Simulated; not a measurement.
Input:

End structure of S on the 1x1 (110) surface of bcc W, one in a 2x2 cell, started at the site 'hollow W-W-W':

```yaml
crystal:
  lattice:
    - [5.51535, 0.00000, 0.00000]
    - [-1.83845, 5.19992, 0.00000]
    - [0.00000, 0.00000, 26.00000]
  atoms:
    - { symbol: W, position: [0.25000, 0.25000, 0.37289] }
    - { symbol: W, position: [0.25000, 0.75000, 0.37289] }
    - { symbol: W, position: [0.75000, 0.25000, 0.37289] }
    - { symbol: W, position: [0.75000, 0.75000, 0.37289] }
    - { symbol: W, position: [0.00000, 0.00000, 0.45653] }
    - { symbol: W, position: [0.00000, 0.50000, 0.45653] }
    - { symbol: W, position: [0.50000, 0.00000, 0.45653] }
    - { symbol: W, position: [0.50000, 0.50000, 0.45653] }
    - { symbol: W, position: [0.25009, 0.24991, 0.54340] }
    - { symbol: W, position: [0.24996, 0.74990, 0.54447] }
    - { symbol: W, position: [0.75010, 0.25004, 0.54447] }
    - { symbol: W, position: [0.74999, 0.75001, 0.54151] }
    - { symbol: W, position: [0.98516, 0.98530, 0.62762] }
    - { symbol: W, position: [0.00129, 0.49871, 0.62864] }
    - { symbol: W, position: [0.49881, 0.00119, 0.62868] }
    - { symbol: W, position: [0.51470, 0.51484, 0.62762] }
    - { symbol: S, position: [0.25136, 0.24864, 0.69293] }
```

Model: 17-atom slab, 6.6 Å thick at the start under the adsorbate (thin: gaps and levels are the slab's own), 6x6x1 mesh, Fermi-Dirac 0.1 eV, dipole correction, 8 atoms held, the rest relaxed; held to the start's symmetry, so lower structures may exist; no spin, no spin-orbit, no U, no dispersion correction. At the end it is bonded to 4 W. In PBE it is, or lies within 0.03 eV of, the lowest of the starts that converged.

A negative adsorption energy means that the adsorbate is more stable on the surface than in its reference.

### Question
What is the computed change of the step from the bottom to the top vacuum level, against the clean slab (unnamed code with PBE)?

### Answer
-0.098 eV

### Question
What adsorption energy against ⅛ S8(g) does PBE give?

### Answer
-313 kJ/mol

### Question
Predict the work function of the top face from PBE.

### Answer
4.73 eV

### Question
What is the computed change of the work function (PBE)?

### Answer
-0.088 eV
